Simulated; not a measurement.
## A self-consistent single point of TiSi₂ (P1, 6 atoms in the cell) with the unnamed code

Level of theory: PBE (plane waves, PAW; the unnamed code).

Input:

Unnamed-code input:
```yaml
# TiSi2
crystal:
  lattice:
    - [0.000000, 4.134000, 4.276050]
    - [2.400100, 0.000000, 4.276050]
    - [2.400100, 4.134000, 0.000000]
  atoms:
    - { symbol: Ti, position: [0.759702, 0.704652, 0.759597] }
    - { symbol: Ti, position: [0.458486, 0.534525, 0.527629] }
    - { symbol: Si, position: [0.081269, 0.416092, 0.068641] }
    - { symbol: Si, position: [0.398879, 0.104907, 0.424926] }
    - { symbol: Si, position: [0.194591, 0.803481, 0.147197] }
    - { symbol: Si, position: [0.857073, 0.186342, 0.822009] }
kpoints:
  mp_grid: { grid: [6, 6, 6] }
hamiltonian:
  xc: pbe
  pseudopotentials: { kind: paw }
scf:
  occupations: { method: cold, width: 0.136 }
output:
  forces: true
  eigenvalues: true
  stress: true
```

Log, with long lists cut:

```
WARN basis.ecutwfc = 420 eV, the default
WARN dft: RAYON_NUM_THREADS=1 ignored (pool sized by the plan → 1); use --threads N
Pseudopotentials: kind: paw
Pseudopotential: Ti, paw, valence charge 12
Pseudopotential: Si, paw, valence charge 4
Crystal: 6 atoms, lattice volume = 84.854 Å³
Basis set: ecut = 420 eV, 1627 PW (Γ), exchange–correlation on 80×72×64 points (8 copies of the dense FFT grid, shifted against one another)
Bands: 26, of which v1, the nominal top of the filled ones, is band 20 counted from 1 (19 counted from 0)
Symmetry: 1 space group operations
Space group: P1 (ITA 1), of the structure as read, at distance tolerance 4.4e-5 Å
k-points: 112 of 216 (time reversal used)
Initial density: superposition of atomic densities (neutral atoms: chi_scale 0, normalization atom), corrected by the library's trained network
Initial wavefunctions: pseudopotential atomic-orbital guess
Eigensolver: davidson
Functional: x = pbe(κ = 0.804, μ = 0.2195149727645171), c = pbe(β = 0.06672455060314922)
SCF iter   1: F=—  HF=-7544.783708 eV  |F-HF|=—  |Δ(HF+E_count)|=         —  Δρ=4.36e-3  dr2=1.78e-2  ethr=1.77e-3  ⟨swp⟩=6.0  Hψ=14447  notcnv=0
all-band conjugate gradients solve this SCF's bands
preconditioner: auto → Kerker (q_TF=auto, 2.407 Å⁻¹)
SCF iter   2: F=—  HF=-7544.781849 eV  |F-HF|=—  |Δ(HF+E_count)|=   1.86e-3  S|Δr|=    0.00e0  Δρ=2.37e-3  dr2=5.07e-3  ethr=4.45e-5  ⟨swp⟩=1.1  Hψ=3814  notcnv=0
SCF iter   3: F=—  HF=-7544.781274 eV  |F-HF|=—  |Δ(HF+E_count)|=   5.75e-4  S|Δr|=    0.00e0  Δρ=4.66e-4  dr2=2.30e-4  ethr=1.27e-5  ⟨swp⟩=2.0  Hψ=3882  notcnv=0
SCF iter   4: F=—  HF=-7544.781234 eV  |F-HF|=—  |Δ(HF+E_count)|=   4.02e-5  S|Δr|=    0.00e0  Δρ=1.05e-4  dr2=8.48e-6  ethr=5.74e-7  ⟨swp⟩=2.1  Hψ=4031  notcnv=0
SCF iter   5: F=—  HF=-7544.781228 eV  |F-HF|=—  |Δ(HF+E_count)|=   5.41e-6  S|Δr|=    0.00e0  Δρ=2.37e-5  dr2=3.94e-7  ethr=2.12e-8  ⟨swp⟩=2.1  Hψ=3988  notcnv=0
SCF iter   6: F=-7544.781228 eV  HF=-7544.781228 eV  |F-HF|=5.97e-9  |Δ(HF+E_count)|=   2.05e-8  S|Δr|=    0.00e0  Δρ=3.96e-6  dr2=1.31e-8  ethr=2.50e-10  ⟨swp⟩=8.4  Hψ=12412  notcnv=0
SCF 1 converged in 6 iterations: F = -7544.781228 eV  dr2 = 1.31e-8
SCF converged after 6 iterations
Stability not checked (fill_not_monotonic)
Free energy (F): -7544.781228 eV
Harris-Foulkes:  -7544.781228 eV  (|F-HF|=5.97e-9)
Internal energy: -7544.785905 eV  (E = F + TS)
E sigma→0 (E₀):  -7544.782787 eV
Entropy (-TS):   0.004677 eV (0.779 meV/atom)
Fermi energy:    12.462593 eV
--- Per-component energies (eV) ---
  E_band       = -220.538926
  E_kinetic    = 722.312521
  E_local      = -2082.268883  (includes V_loc(G=0)·N_el)
  E_nonlocal   = 118.637182
  E_hartree    = 907.992750
  E_xc         = -424.061450
  E_vxc        = -442.210891  (∫ρ·V_xc dr)
  E_paw        = -4146.837181  (= ΣΔE_a)
  E_vpaw       = -352.992859  (= ΣTr[D̂ρ^β])
  E_aug_tail   = 0.000280  (compensation charges beyond the density's cutoff)
  E_ewald      = -2640.561124
  E_smearing   = 0.004677  (= −TS)
  E_closure    = -0.000000  (closes the sum)
  Σ components = -7544.781228   (vs F -7544.781228, Δ=0.00e0)
--- Forces (eV/Å), atoms counted from 1 ---
  atom   1  Ti     2.70167048    -1.83686886     4.35562355
  atom   2  Ti    -2.10266618     0.37240840     0.77224809
  atom   3  Si     0.62604627     0.91011889    -0.86771277
  atom   4  Si    -1.21024321     0.29749754     0.65695379
  atom   5  Si     1.25893854    -0.28267469    -0.91521619
  atom   6  Si    -1.27374808     0.53951650    -4.00185287
  max |Σ_I F_I| component: 4.36e-5 eV/Å
--- Stress (GPa, compression-positive) ---
        6.818585      -3.589920       3.132985
       -3.589919       3.728156      -3.728200
        3.132983      -3.728199       8.674669
  P = ⅓ Tr σ = 6.4071 GPa (64.071 kbar)
  The stress holds the Pulay correction. Without it, at fixed plane waves, as pw.x and ABINIT print it: P = 6.3770 GPa
--- Band table (eV; the first three rows and the last of 112) ---
  k-point 0: bands = ["-43.7927", "-43.6669", "-20.1868", "-20.1483", "-20.1039", "-20.0620", "-19.9919", "-19.9643", "-0.0674", "5.5541", "6.3329", "7.4321", "7.7080", "8.4087", "8.8589", "9.8752", "10.2034", "10.5656", "10.7363", "11.1048", [...]
  k-point 1: bands = ["-43.7922", "-43.6673", "-20.1879", "-20.1510", "-20.1068", "-20.0607", "-19.9915", "-19.9629", "0.2202", "5.2089", "5.5851", "7.0366", "8.1543", "8.5229", "9.2861", "9.4085", "10.2431", "10.6622", "11.1632", "11.4473", [...]
  k-point 2: bands = ["-43.7914", "-43.6680", "-20.1905", "-20.1580", "-20.1120", "-20.0585", "-19.9895", "-19.9596", "1.0392", "3.8792", "5.1022", "6.7360", "7.7547", "8.1872", "9.2568", "10.2928", "10.5605", "11.1416", "11.5297", "12.1699", [...]
  k-point 111: bands = ["-43.7909", "-43.6683", "-20.1756", "-20.1445", "-20.1176", "-20.0527", "-20.0037", "-19.9787", "1.8477", "3.1035", "4.5223", "6.6616", "7.3848", "8.2481", "9.7152", "10.0300", "10.5307", "11.1320", "12.0921", "12.7313", [...]
```

The run converged in 6 iterations.

The starting cell comes from a database of published, mostly measured structures (it also holds non-ambient and calculated ones), without a prior relaxation at this level. Its atoms were displaced at random from the sites of space group no. 70. Spin polarisation is off. With a pressure of about 6 GPa the cell is away from its equilibrium volume at this level. Forces in this geometry exceed 1 eV/Å. The unnamed code's pressure includes its estimate of the finite-basis (Pulay) stress.
